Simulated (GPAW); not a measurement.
## Several settings converged on GeTe (R3m, 2 atoms in the cell)

```
CELL_PARAMETERS angstrom
      2.10078     1.21288     3.69006
     -2.10078     1.21288     3.69006
      0.00000    -2.42577     3.69006
ATOMIC_POSITIONS crystal
  Ge 0.99675 0.99675 0.99675
  Te 0.52878 0.52878 0.52878
```

Base method: PBE, LCAO dzp, GPAW PAW datasets PBE (gpaw-data 1.0.1) (GPAW).

Base settings: mode = lcao; h = 0.18 Å; basis = dzp; xc = PBE; kpts = 3 3 3; mesh shift (steps) = 0 0 0; occupations.name = fermi-dirac; occupations.width = 0 eV; convergence.forces = 0.001 eV/Å; symmetry.symmorphic = false.

Core times come from one kind of shared machine, to one figure; runs under 30 s give none.

**The real-space grid spacing h**

The second cell is the first with its lattice scaled by 0.98.

The mesh stays at the base's, so the ladder's end is converged at best in this setting alone.

Only quantities that move along the ladder and can be compared are tabulated; the gap is left out on so coarse a mesh.

```csv
h,free energy less the last step's (meV/atom),energy of the compressed cell less the first (meV/atom),largest difference of a force vector from the last step's (eV/Å),core time / last (rough)
0.201 Å,56.40,19.56,0.073,–
0.164 Å,14.92,22.84,0.016,0.6
0.136 Å,3.51,24.29,0.001,0.6
0.116 Å,0.00,24.80,0.000,1
```

Coarsest h that holds the free energy within 5 meV/atom: not settled: the last two steps still differ by 3.5 meV/atom, over half the tolerance, so the ladder does not show it.

Coarsest h that holds the energy of the compressed cell less the first within 1 meV/atom: not settled: the last two steps still differ by 0.50 meV/atom, over half the tolerance, so the ladder does not show it.

Coarsest h that holds the forces within 0.01 eV/Å of the last step, with all finer ones: 0.136 Å; the step before is off by 0.016 eV/Å.

**The real-space grid spacing h with another Te dataset**

In this ladder: setups = {Te: 16}.

The second cell is the first with its lattice scaled by 0.98.

The mesh stays at the base's, so the ladder's end is converged at best in this setting alone.

Only quantities that move along the ladder and can be compared are tabulated; the gap is left out on so coarse a mesh.

```csv
h,free energy less the last step's (meV/atom),energy of the compressed cell less the first (meV/atom),largest difference of a force vector from the last step's (eV/Å),core time / last (rough)
0.195 Å,49.29,6.91,0.073,–
0.164 Å,13.24,9.62,0.006,0.4
0.147 Å,2.96,10.75,0.003,0.7
0.127 Å,0.00,11.17,0.000,1
```

Coarsest h that holds the energy of the compressed cell less the first within 2 meV/atom of the last step, with all finer ones: 0.164 Å, at about 0.4 of the last step's time; the step before is off by 4.3 meV/atom.

Coarsest h that holds the free energy within 5 meV/atom: not settled: the last two steps still differ by 3.0 meV/atom, over half the tolerance, so the ladder does not show it.

Coarsest h that holds the forces within 0.02 eV/Å of the last step, with all finer ones: 0.164 Å, at about 0.4 of the last step's time; the step before is off by 0.073 eV/Å.

**The setting basis**

Moved along: basis.

The second cell is the first with its lattice scaled by 0.98.

The mesh stays at the base's, so the ladder's end is converged at best in this setting alone.

The sets are ordered by size and need not be nested.

Only quantities that move along the ladder and can be compared are tabulated; the gap is left out on so coarse a mesh.

| basis (functions) | free energy less the last step's (meV/atom) | energy of the compressed cell less the first (meV/atom) | largest difference of a force vector from the last step's (eV/Å) |
|---|---|---|---|
| sz(dzp) (8) | 214.52 | 50.82 | 0.388 |
| dz(dzp) (16) | 115.88 | 27.26 | 0.205 |
| szp(dzp) (18) | 63.28 | 34.83 | 0.188 |
| dzp (26) | 0.00 | 22.84 | 0.000 |

Coarsest basis (functions) that holds the free energy within 5 meV/atom: not settled: the last two steps still differ by 63 meV/atom, over half the tolerance, so the ladder does not show it.

Coarsest basis (functions) that holds the forces within 0.02 eV/Å: not settled: the last two steps still differ by 0.19 eV/Å, over half the tolerance, so the ladder does not show it.

Coarsest basis (functions) that holds the energy of the compressed cell less the first within 2 meV/atom: not settled: the last two steps still differ by 12 meV/atom, over half the tolerance, so the ladder does not show it.

On the base run: the starting cell comes from a database of computed structures (which also holds hypothetical and non-ambient phases and stackings), without a prior relaxation at this level. Its lattice was rescaled by up to half a per cent. One atom was moved a little off its site on purpose. Values carry the incompleteness of an atom-centred basis.

Left out of this page: 5 runs of the series unsound by tests on forces, stress, charge or solver warnings; 11 runs of the series outside the window shown, repeating another row's setting, or not comparable.
